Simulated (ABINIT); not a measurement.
**A short convergence ladder for Ba (Im-3m, 1 atom in the cell)**

```
Ba
1.0
   -2.49745     2.49745     2.49745
    2.49745    -2.49745     2.49745
    2.49745     2.49745    -2.49745
Ba
1
Direct
  0.00000   0.00000   0.00000
```

Base method: PBE, PAW (JTH v2.0 PBE PAW) (plane waves; ABINIT).

Base settings: pseudos = [Ba.GGA_PBE-JTH.xml]; ecut = 544 eV; pawecutdg = 1088 eV; pawxcdev = 0; ixc = 11; occopt = 7; tsmear = 0.1 eV; ngkpt = 6 6 6; nshiftk = 1; shiftk = 0 0 0.

The count of work is k-points × plane waves × bands × iterations; it is no time. Core times come from one kind of shared machine, to one figure; runs under 30 s give none.

**The size of a vacancy's supercell**

On Ba (Im-3m, 2 atoms in the cell), and larger cells.

Steps: 2 x 1 x 1 supercell, one Ba atom taken out, nothing relaxed; 2 x 2 x 1 supercell, one Ba atom taken out, nothing relaxed; and so on, with the mesh thinned in proportion.

Only quantities that move along the ladder and can be compared are tabulated.

```tsv
atoms	unrelaxed vacancy energy (eV)	count of work / last	core time / last (rough)
2	0.712	0.11	0.04
4	1.002	0.18	0.1
8	1.140	0.23	0.2
12	1.063	1.0	1
```

Smallest size that holds the unrelaxed vacancy energy within 0.1 eV: not settled: the last two steps still differ by 0.078 eV, over half the tolerance, so the ladder does not show it.

On the base run: the starting cell has typed, rounded lattice constants, without a prior relaxation at this level. Its lattice was rescaled by up to half a per cent.
